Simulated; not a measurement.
A 32-atom cell of Zn(S,Se) started in the zinc blende structure, site fractions S 0.375, Se 0.625, short-range order -0.02 in the first shell of the mixed sites (0 is random, a negative value favours unlike neighbours), space group Fmm2 at the end, an ordered arrangement that its symmetry holds. The mixed sublattice has 16 sites.

The mixing enthalpy is taken against the end members in the zinc blende type, relaxed in the same cell and mesh.

All values below come from PBE (plane waves to 420 eV, PAW). Scalar-relativistic, without spin–orbit coupling; PBE gaps are too small against experiment. Its k-point mesh 3×3×3, Fermi–Dirac width 0.01 eV.

```
cell      energy at zero smearing (eV)  PBE gap (eV)
--------  ----------------------------  ------------
ZnS                         -67563.749         2.009
ZnSe                       -140632.587         1.151
Zn8S3Se5                   -113231.544         1.374
```

Task: Work out the mixing enthalpy per mixed site and the interaction parameter Ω of a regular solution, and the gap bowing b.

Result: With x = 10/16 of the second end member, ΔH = [-113231.544 − 6/16 × (-67563.749) − 10/16 × (-140632.587)] / 16 = 14 meV against the separate end members. Ω = ΔH / x(1 − x) = 61 meV. b = [0.375 × 2.009 + 0.625 × 1.151 − 1.374] / x(1 − x) = 0.4 eV, from this one cell.
